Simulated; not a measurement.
This concerns the strain energy of AlAs, cell A over cell B. The value is E(A) − E(B), in meV per atom.

A: AlAs (wurtzite, P6₃mc), 4 atoms in the cell, strained: lattice held at the given values; this is a cell whose start was taken from, or built on, an entry of a structure database, and that this text hasn't matched to a measured one, k-point mesh 8×8×5 on the run's own vectors.
```
CELL_PARAMETERS angstrom
      4.16249     0.00000     0.00000
     -2.08124     3.60482     0.00000
      0.00000     0.00000     6.44624
ATOMIC_POSITIONS crystal
  Al 0.33333 0.66667 0.99636
  Al 0.66667 0.33333 0.49636
  As 0.33333 0.66667 0.37964
  As 0.66667 0.33333 0.87964
```

B: AlAs (wurtzite, P6₃mc), 4 atoms in the cell, strained: lattice held at the given values; this is a cell whose start was taken from, or built on, an entry of a structure database, and that this text hasn't matched to a measured one, k-point mesh 9×9×5 on the run's own vectors.
```
CELL_PARAMETERS angstrom
      4.00239     0.00000     0.00000
     -2.00119     3.46617     0.00000
      0.00000     0.00000     6.57780
ATOMIC_POSITIONS crystal
  Al 0.33333 0.66667 0.00075
  Al 0.66667 0.33333 0.50075
  As 0.33333 0.66667 0.37525
  As 0.66667 0.33333 0.87525
```

Plane-wave PAW calculations with the program, its PAW set soft_1, cutoff 420 eV. The structures are at rest with PBE, within the held lattices; other levels are single points on them. HSE06 runs on coarser k-point meshes, mended by the PBE difference between the two meshes. Neutral cells; Fermi-Dirac smearing of at most 0.05 eV in the solids, energies taken to zero width. The lattices are those relaxed with PBE or held as stated, so at other levels the solids can be strained, which adds to the spread. A dispersion term (D3(BJ), or D4 for r2SCAN) was computed beside these levels and is taken off wherever the name lacks it. Space groups of crystals are read within 0.01 Å. Nuclei at rest; no vibrational terms.

### Question
Give the value at the level HSE06.

### Answer
34 meV/atom for A less B, so AlAs (wurtzite, P6₃mc) (B) lies lower.

### Question
What do the other levels give, and how wide is the spread?

### Answer
```json
[
 {"Level": "PBE", "value (meV/atom)": "18", "less HSE06": "-16"}
]
```

The levels shown span 16 meV/atom, from PBE (18) to HSE06 (34).
